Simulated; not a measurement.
Take ZnO in the wurtzite structure (space group P6_3mc, No. 186; a = 3.2795 Å, c = 5.2937 Å) as the base. Axes: x lies along a and z along c of the hexagonal cell.

Method: DFT with PBE, PAW potentials and a 420 eV plane-wave cutoff, no spin-orbit coupling.

For the base:

| Quantity | Value |
|---|---|
| Shortest interatomic distance | 1.999 Å |
| Band gap | 0.74 eV |

Modification: the cell is stretched by 0.60 % along x with no lateral relaxation, atoms relaxed at fixed cell.

Task: How does this affect the shortest interatomic distance?

Result: The shortest interatomic distance increases by 0.004 Å to 2.003 Å.

Task: Estimate the effect on the band gap.

Result: The band gap falls by 0.01 eV (0.74 eV → 0.73 eV).

Task: How does this affect the stress?

Result: The stress (xx, yy, zz, yz, xz, xy; compression positive) amounts to (-1.12, -0.63, -0.54, 0.00, 0.00, 0.00) GPa.

The cells carry an imposed strain or load. Stability against distortions was not tested.
